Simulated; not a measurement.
Consider Ge in the diamond structure (space group Fd-3m, No. 227; a = 5.762 Å). Axes: x, y, z lie along the cube axes.

Calculations: PBE, without spin-orbit coupling.

For the base:

* **Pressure**: 0.0 GPa
* **Volume per atom**: 23.91 Å³

Perturbation: biaxial strain −2.50 %, plane normal [001], relaxed out of plane (Cartesian); in-plane vectors clamped, the third vector and the atoms free.

**Question.** How does this affect the energy relative to the base, pressure and volume per atom?

**Answer.** The energy grows by 11 meV/atom; the pressure (mean of the normal stresses, compression positive) goes from zero to 2.1 GPa; the volume per atom drops by 0.78 Å³ to 23.13 Å³.

Stability against distortions was not tested.
